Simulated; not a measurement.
# ZnSe, response to strain

Base system: ZnSe in the zinc blende structure (space group F-43m, No. 216).

```xyz
2
Lattice="0.0000 2.8665 2.8665 2.8665 0.0000 2.8665 2.8665 2.8665 0.0000" Properties=species:S:1:pos:R:3 pbc="T T T"
Se     4.2998     4.2998     4.2998
Zn     0.0000     0.0000     0.0000
```

Cartesian axes are those of the cell as printed.

Strains are applied to the cell and any free atomic positions relax; under biaxial strain the out-of-plane vector relaxes too.

Calculations: PBE, without spin-orbit coupling.

Notes on the quantities. pressure: mean of the normal stresses, compression positive; energy relative to the base: free energy F.

| change | electron mass | pressure | energy relative to the base | band gap | space group |
|---|---|---|---|---|---|
| base | 0.090 mₑ (at Γ) | -0.01 GPa | 0 meV/atom | 1.15 eV | F-43m (No. 216) |
| biaxial strain −4.63 %, plane normal [001], relaxed out of plane | 0.10 mₑ out of plane, 0.091 mₑ in plane (at Γ) | 2.63 GPa | +26 meV/atom | 1.14 eV | I-4m2 (No. 119) |
| biaxial strain −1.58 %, plane normal [001], relaxed out of plane | 0.092 mₑ (at Γ) | 0.82 GPa | +2.8 meV/atom | 1.16 eV | I-4m2 (No. 119) |
| biaxial strain +0.85 %, plane normal [110], relaxed out of plane | 0.087 mₑ (at Γ) | -0.62 GPa | +1.2 meV/atom | 1.06 eV | Imm2 (No. 44) |
| isotropic strain −1.54 % | 0.099 mₑ (at Γ) | 2.93 GPa | +9.4 meV/atom | 1.34 eV | F-43m (No. 216) |
| isotropic strain +0.87 % | 0.084 mₑ (at Γ) | -1.39 GPa | +2.8 meV/atom | 1.05 eV | F-43m (No. 216) |
| isotropic strain +3.34 % | 0.069 mₑ (at Γ) | -4.46 GPa | +37 meV/atom | 0.78 eV | F-43m (No. 216) |
| uniaxial strain ε_yy = −1.76 % | 0.093 mₑ (at Γ) | 1.04 GPa | +1.8 meV/atom | 1.18 eV | I-4m2 (No. 119) |
| uniaxial strain ε_zz = −4.05 % | 0.097 mₑ (at Γ) | 2.53 GPa | +9.9 meV/atom | 1.22 eV | I-4m2 (No. 119) |
| tensor shear ε_yz = +2.84 % | – | 0.04 GPa | +8.8 meV/atom | 0.97 eV | Imm2 (No. 44) |

A biaxial case was relaxed in a doubled cell and then solved in the primitive one. Masses are band curvatures over ±0.01 Å⁻¹ around the edge. No phonon test of stability was made.
